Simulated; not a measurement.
## TlBiS2: response to strain

Take TlBiS2 (space group R-3m, No. 166; a = 4.085 Å, c = 21.696 Å (hexagonal axes)) as the base. Axes: x lies along a and z along c of the hexagonal cell.

Strains are applied to the cell and any free atomic positions relax.

Level of theory: PBEsol (plane waves to 420 eV, PAW, scalar-relativistic without spin-orbit coupling).

Computed cases, in order: the unstrained base; uniaxial strain ε_zz = +0.60 %; uniaxial strain ε_zz = +1.20 %; uniaxial strain ε_zz = +1.80 %; uniaxial strain ε_zz = +2.40 %; uniaxial strain ε_zz = +3.00 %.

Task: Between which two neighbouring cases does the gap turn between direct and indirect?

Result: Between uniaxial strain ε_zz = +2.40 % (0.34 eV, direct at Γ) and uniaxial strain ε_zz = +3.00 % (0.35 eV, indirect, Γ → F). The whole series: the unstrained base: 0.15 eV, direct at Γ; uniaxial strain ε_zz = +0.60 %: 0.20 eV, direct at Γ; uniaxial strain ε_zz = +1.20 %: 0.25 eV, direct at Γ; uniaxial strain ε_zz = +1.80 %: 0.29 eV, direct at Γ; uniaxial strain ε_zz = +2.40 %: 0.34 eV, direct at Γ; uniaxial strain ε_zz = +3.00 %: 0.35 eV, indirect, Γ → F.

With Bi and Tl present, leaving out spin-orbit coupling can change the band edges. No phonon test of stability was made. A zero or small gap of TlBiS2 can be the functional's error rather than a property of the material.

The program is a quantum-chemistry and plane-wave code.
